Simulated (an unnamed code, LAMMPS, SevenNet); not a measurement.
# Spinel MgAl₂O₄, bulk modulus

Reference value: 195 GPa (measured, 300 K, copied from a table, unchecked, not corrected to a static lattice; as tabulated in BurnMan's mineral tables).

```csv
level (code),value (GPa),cell (Å³/atom)
"ionic model matsui1994 (rigid ions, LAMMPS)",215,9.20
SevenNet-l3i5,182,9.74
LDA (unnamed code),203,9.22
PBE (unnamed code),181,9.73
revPBE (unnamed code),___,9.92
PBEsol-D3(BJ) (unnamed code),___,9.35
r²SCAN+rVV10 (unnamed code),203,9.38
```

Complete the blanks.


- revPBE (unnamed code), value (GPa): 173
- PBEsol-D3(BJ) (unnamed code), value (GPa): 197

Differences against the reference: ionic model matsui1994 +10.3 %, SevenNet-l3i5 -6.7 %, LDA +4.1 %, PBE -7.2 %, revPBE -11.3 %, PBEsol-D3(BJ) +1.0 %, r²SCAN+rVV10 +4.1 %.

The reference is not for a static lattice or low temperature, so close values are not ranked against it.

The reference isn't brought to a static lattice, while the calculations are for one, so the differences are not the levels' errors alone. A static lattice is as a rule stiffer than a warm one, by over a tenth in soft solids.  Each level is taken at its own relaxed cell. Cutoffs differ between the levels. The unnamed code's density-functional and Hartree–Fock values are scalar-relativistic unless marked +SOC, with PAW data made under PBE.

Empirical potentials (ionic model matsui1994) are fitted to chosen data: where that held the value shown, agreement is built in, and what lay outside the fit can be far off. Machine-learned potentials (SevenNet-l3i5) are trained on DFT data: a solid inside that data is no test of them.

Differences are worked out from the printed values.
